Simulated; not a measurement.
## CsPbCl3: response to strain

Base system: CsPbCl3 in the cubic perovskite structure (space group Pm-3m, No. 221; a = 5.736 Å). Axes: x, y, z lie along the cube axes.

Strains are applied to the cell and any free atomic positions relax; under biaxial strain the out-of-plane vector relaxes too.

Levels (PAW): PBE (420 eV, scalar-relativistic without spin-orbit coupling); r2SCAN (500 eV, without spin-orbit coupling).

The base cell above is that of PBE; each level relaxes its own structures.

| case | shortest interatomic distance, PBE | shortest interatomic distance, r2SCAN |
|---|---|---|
| biaxial strain +0.36 %, plane normal [001], relaxed out of plane | 2.864 Å | 2.834 Å |
| biaxial strain +3.97 %, plane normal [111], relaxed out of plane | 2.901 Å | 2.868 Å |
| strain tensor (xx, yy, zz, yz, xz, xy) = (−0.52, −1.98, −1.23, +0.39, −0.14, +0.62) % | 2.811 Å | 2.781 Å |

PBE lies above r2SCAN in every row, by 0.030 Å to 0.033 Å. They put the cases in the same order.

Stability against distortions was not tested. Many cubic perovskites are stable only at high temperature; tilts and polar distortions were not tested. This is not the structure that CsPbCl3 has at room temperature and ambient pressure.
